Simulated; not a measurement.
Take VN in the rock salt structure (space group Fm-3m, No. 225; ferromagnetic; relaxed with 0.1 eV smearing) as the base.

```
CELL_PARAMETERS angstrom
      0.00000     2.05968     2.05968
      2.05968     0.00000     2.05968
      2.05968     2.05968     0.00000
ATOMIC_POSITIONS crystal
  N  0.00000 0.00000 0.00000
  V  0.50000 0.50000 0.50000
```

Cartesian axes are those of the cell as printed.

Calculations: r2SCAN/PAW, without spin-orbit coupling, earlier PAW set.

One thing is altered: the cell is stretched by 2.55 % along y with no lateral relaxation, atoms relaxed at fixed cell.

Q: Predict the stress tensor and what it implies for the stiffness.

A: Stress of the strained cell less that of the base (GPa, compression positive):
```
   -1.4     0.0     0.0
    0.0    -8.8     0.0
    0.0     0.0    -1.4
```

Then −Δσ_ii/ε with ε = 0.0255 gives secant stiffness values (nonlinear terms included at this strain): C22 ≈ 344 GPa, C12 ≈ 55 GPa and C23 ≈ 55 GPa.

As a check, the harmonic strain energy −½ V₀ Δσ:ε is 6.1 meV/atom; the computed energy rise is 6.5 meV/atom.

Other magnetic orders, which the real material may have, were not ruled out. No phonon test of stability was made.
